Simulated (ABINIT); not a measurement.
A self-consistent single point of zinc-blende AlN (not the wurtzite ground state; R3m because one atom is moved off its site, 2 atoms in the cell) with ABINIT.

Level of theory: PBEsol, norm-conserving pseudopotentials (PseudoDojo nc-sr-04 PBEsol standard) (plane waves; ABINIT).

The change in words: lattice scaled by 0.98. Reference geometry:
```yaml
crystal:
  lattice:
    - [0.00000, 2.20095, 2.20095]
    - [2.20095, 0.00000, 2.20095]
    - [2.20095, 2.20095, 0.00000]
  atoms:
    - { symbol: Al, position: [0.00656, 0.00656, 0.00656] }
    - { symbol: N, position: [0.25000, 0.25000, 0.25000] }
```

Reference input (self-consistent single point, DFT, PBEsol, plane waves, norm-conserving pseudopotentials (PseudoDojo nc-sr-04 PBEsol standard)): pseudos = [Al.upf, N.upf]; ecut = 42 Ha; ixc = -116133; occopt = 3; tsmear = 0.05 eV; ngkpt = 6 6 6; nshiftk = 1; shiftk = 0 0 0; potentials = PseudoDojo nc-sr-04 PBEsol standard; nband = 9; kptopt = 1; nstep = 60. This run's input differs from it in these lines:

```diff
@@ -3,3 +3,3 @@
 pseudos "Al.upf, N.upf"
-acell 3.1126133401 3.1126133401 3.1126133401 Angstrom
+acell 3.0503610733 3.0503610733 3.0503610733 Angstrom
 rprim
```

The program printed (abridged):

```
--- !BeginCycle
solver: {iscf: 7, nstep: 60, nline: 4, wfoptalg: 0, }
tolerances: {tolvrs: 1.00E-12, }
...

     iter   Etot(hartree)      deltaE(h)  residm     vres2
 ETOT  1  -12.599704495194    -1.260E+01 1.522E-01 7.402E+02
 ETOT  2  -12.649473084287    -4.977E-02 3.497E-03 5.442E+02
 ETOT  3  -12.761327008739    -1.119E-01 3.901E-03 1.363E+00
 ETOT  4  -12.761515136205    -1.881E-04 1.786E-04 1.482E-02
 ETOT  5  -12.761516632593    -1.496E-06 3.415E-05 7.397E-04
   [... 2 lines left out ...]
 ETOT  8  -12.761516733538    -1.060E-10 1.606E-05 1.515E-08
 ETOT  9  -12.761516733541    -2.869E-12 9.237E-06 1.342E-09
 ETOT 10  -12.761516733541     2.842E-14 1.367E-05 4.721E-12
 ETOT 11  -12.761516733541    -2.700E-13 7.289E-06 8.041E-15
 At SCF step   11       vres2   =  8.04E-15 < tolvrs=  1.00E-12 =>converged.

 Cartesian components of stress tensor (hartree/bohr^3)
  sigma(1 1)= -3.35041947E-04  sigma(3 2)= -1.00034644E-04
  sigma(2 2)= -3.35041947E-04  sigma(3 1)= -1.00034644E-04
  sigma(3 3)= -3.35041947E-04  sigma(2 1)= -1.00034644E-04

 ----iterations are completed or convergence reached----

 reduced coordinates (array xred) for    2 atoms
       0.006558000000      0.006558000000      0.006558000000
       0.250000000000      0.250000000000      0.250000000000
 cartesian forces (eV/Angstrom) at end:
    1     -0.52788106529257    -0.52788106529257    -0.52788106529257
    2      0.52788106529257     0.52788106529257     0.52788106529257
 frms,max,avg= 5.2788107E-01 5.2788107E-01   1.185E-08  1.185E-08  1.185E-08 e/A
   [... lines left out ...]
 Fermi (or HOMO) energy (eV) =   7.61320   Average Vxc (eV)= -11.05931
   [... lines left out ...]
total_energy        : -1.27615167335408E+01
total_energy_eV     : -3.47258530472193E+02
band_energy         :  2.74723027508577E-01
...

-Cartesian components of stress tensor (GPa)         [Pressure=  9.8573E+00 GPa]
- sigma(1 1)= -9.85727275E+00  sigma(3 2)= -2.94312033E+00
- sigma(2 2)= -9.85727275E+00  sigma(3 1)= -2.94312033E+00
- sigma(3 3)= -9.85727275E+00  sigma(2 1)= -2.94312033E+00

 Calculation completed.
```

The run converged in 11 iterations. Against the reference run the free energy rises by 12.2 meV/atom, the pressure goes from -3.02 to 9.86 GPa, the largest force goes from 0.785 to 0.914 eV/Å and the gap on the mesh goes from 3.101 to 3.130 eV.

The starting cell has typed, rounded lattice constants, without a prior relaxation at this level. Its lattice was rescaled by up to half a per cent. One atom was moved a little off its site on purpose. For this run, on top of that: lattice scaled by 0.98. With a pressure of about 10 GPa the cell is away from its equilibrium volume at this level.
